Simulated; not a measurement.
Start from GaSb in the zinc blende structure (space group F-43m, No. 216; a = 6.111 Å). Axes: x, y, z lie along the cube axes.

Method: Kohn–Sham DFT with the PBEsol functional, run with PAW and 420 eV plane waves, scalar-relativistic without spin-orbit coupling.

For the base:

| Property | Value |
|---|---|
| Pressure | 0.0 GPa |

Now apply this change: biaxial strain −1.00 %, plane normal [001], relaxed out of plane (Cartesian); in-plane vectors clamped, the third vector and the atoms free.

Question: How does this affect the valley order, energy relative to the base and pressure?

Answer: The valley order (the lowest conduction-band minima on the path, energy above the VBM, named in the base's zone) comes out as Γ 0.04 eV; L along [111] 0.34 eV; a point along [010], about 0.9 Å⁻¹ from Γ 0.70 eV; a point along [001], about 0.9 Å⁻¹ from Γ 0.86 eV; the energy rises by 1.5 meV/atom; the pressure (mean of the normal stresses, compression positive) goes from zero to 0.6 GPa.

Spin-orbit coupling, missing from the scalar runs, can matter with Sb. Stability against distortions was not tested. All final runs are without spin polarisation. The gap at Γ, 0.04 eV, is smaller than the 0.05 eV smearing width.
